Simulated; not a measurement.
Unnamed-code run on a (110) slab of CsCl (cut from a parent of space group no. 225; 8 atoms in the cell): self-consistent single point.

Computed with LDA (PW92), default PAW files made with PBE (plane waves; the unnamed code).

The change in words: vacuum of 6 angstrom (first run: 14 Å). Reference geometry:
```
CELL_PARAMETERS angstrom
      6.99206     0.00000     0.00000
      0.00000     4.94413     0.00000
      0.00000     0.00000    21.41619
ATOMIC_POSITIONS crystal
  Cl 0.00000 0.75000 0.32686
  Cl 0.50000 0.25000 0.44229
  Cl 0.00000 0.75000 0.55771
  Cl 0.50000 0.25000 0.67314
  Cs 0.00000 0.25000 0.44229
  Cs 0.50000 0.75000 0.32686
  Cs 0.00000 0.25000 0.67314
  Cs 0.50000 0.75000 0.55771
```

Reference input (self-consistent single point, DFT, LDA (PW92), plane waves, default PAW files made with PBE): basis.ecutwfc = 420 eV; kpoints.mp_grid.grid = 3 5 1; hamiltonian.xc = lda; hamiltonian.pseudopotentials = {kind: paw} (the program's default PAW files); scf.occupations.method = fermi_dirac; scf.occupations.width = 0.05 eV. This run's input differs from it in these lines:

Unnamed-code input:
```diff
@@ -4,12 +4,12 @@
     - [0.000000, 4.944133, 0.000000]
-    - [0.000000, 0.000000, 21.416192]
+    - [0.000000, 0.000000, 13.416170]
   atoms:
-    - { symbol: Cl, position: [0.000000, 0.750000, 0.326856] }
-    - { symbol: Cl, position: [0.500000, 0.250000, 0.442287] }
-    - { symbol: Cl, position: [0.000000, 0.750000, 0.557713] }
-    - { symbol: Cl, position: [0.500000, 0.250000, 0.673144] }
-    - { symbol: Cs, position: [0.000000, 0.250000, 0.442287] }
-    - { symbol: Cs, position: [0.500000, 0.750000, 0.326856] }
-    - { symbol: Cs, position: [0.000000, 0.250000, 0.673144] }
-    - { symbol: Cs, position: [0.500000, 0.750000, 0.557713] }
+    - { symbol: Cl, position: [0.000000, 0.750000, 0.223611] }
+    - { symbol: Cl, position: [0.500000, 0.250000, 0.407873] }
+    - { symbol: Cl, position: [0.000000, 0.750000, 0.592127] }
+    - { symbol: Cl, position: [0.500000, 0.250000, 0.776389] }
+    - { symbol: Cs, position: [0.000000, 0.250000, 0.407873] }
+    - { symbol: Cs, position: [0.500000, 0.750000, 0.223611] }
+    - { symbol: Cs, position: [0.000000, 0.250000, 0.776389] }
+    - { symbol: Cs, position: [0.500000, 0.750000, 0.592127] }
 basis:
```

Output (repeated stretches shortened):

```
SCF iter   1: F=—  HF=-26210.382222 eV  |F-HF|=—  |Δ(HF+E_count)|=         —  Δρ=3.96e-3  dr2=1.17e-1  ethr=1.77e-3  ⟨swp⟩=12.0  Hψ=1310  notcnv=0
all-band conjugate gradients solve this SCF's bands
preconditioner: auto → Resta (q_TF=auto, 1.961 Å⁻¹)
SCF iter   2: F=—  HF=-26210.346148 eV  |F-HF|=—  |Δ(HF+E_count)|=   3.61e-2  Δρ=1.91e-3  dr2=1.63e-2  ethr=1.82e-4  ⟨swp⟩=3.7  Hψ=519  notcnv=0  defer=12
   [... lines left out ...]
SCF iter   4: F=—  HF=-26210.341502 eV  |F-HF|=—  |Δ(HF+E_count)|=   3.14e-4  Δρ=9.52e-5  dr2=5.16e-5  ethr=2.66e-6  ⟨swp⟩=2.2  Hψ=315  notcnv=0  defer=12
SCF iter   5: F=—  HF=-26210.341604 eV  |F-HF|=—  |Δ(HF+E_count)|=   1.01e-4  Δρ=2.63e-5  dr2=3.75e-6  ethr=8.07e-8  ⟨swp⟩=2.0  Hψ=411  notcnv=0  defer=12
SCF iter   6: F=—  HF=-26210.341605 eV  |F-HF|=—  |Δ(HF+E_count)|=   8.76e-7  Δρ=6.72e-6  dr2=2.84e-7  ethr=5.86e-9  ⟨swp⟩=2.0  Hψ=395  notcnv=0  defer=12
SCF iter   7: F=-26210.341605 eV  HF=-26210.341605 eV  |F-HF|=3.98e-9  |Δ(HF+E_count)|=   6.42e-8  Δρ=1.47e-6  dr2=1.54e-8  ethr=1.56e-10  ⟨swp⟩=12.5  Hψ=1269  notcnv=0
SCF 1 converged in 7 iterations: F = -26210.341605 eV  dr2 = 1.54e-8
Free energy (F): -26210.341605 eV
Internal energy: -26210.341605 eV  (E = F + TS)
E sigma→0 (E₀):  -26210.341605 eV
Fermi energy:    1.485504 eV
--- Forces (eV/Å), atoms counted from 1 ---
  atom   1  Cl     0.00000000     0.00000000     0.26162000
  atom   2  Cl     0.00000000     0.00000000    -0.17983941
  atom   3  Cl    -0.00000000     0.00000000     0.17983941
  atom   4  Cl    -0.00000000     0.00000000    -0.26162000
  atom   5  Cs     0.00000000     0.00000000    -0.15566692
  atom   6  Cs     0.00000000     0.00000000     0.27918888
  atom   7  Cs    -0.00000000     0.00000000    -0.27918888
  atom   8  Cs    -0.00000000     0.00000000     0.15566692
--- Stress (GPa, compression-positive) ---
       -2.011984       0.000000      -0.000000
        0.000000      -0.915415      -0.000000
       -0.000000      -0.000000      -1.346802
  P = ⅓ Tr σ = -1.4247 GPa (-14.247 kbar)
  The stress holds the Pulay correction. Without it, at fixed plane waves, as pw.x and ABINIT print it: P = -1.4254 GPa
```

The run converged in 7 iterations. Against the reference run the free energy drops by 7.1 meV/atom, the largest force goes from 0.315 to 0.279 eV/Å and the gap on the mesh goes from 3.921 to 3.762 eV.

The starting cell comes from a database of computed structures (which also holds hypothetical and non-ambient phases and stackings), without a prior relaxation at this level. The slab is cut from that crystal, and its faces are unrelaxed. Its lattice was rescaled by up to half a per cent. Spin polarisation is off, though cut faces can carry moments; a gap of a slab can lie between surface states.
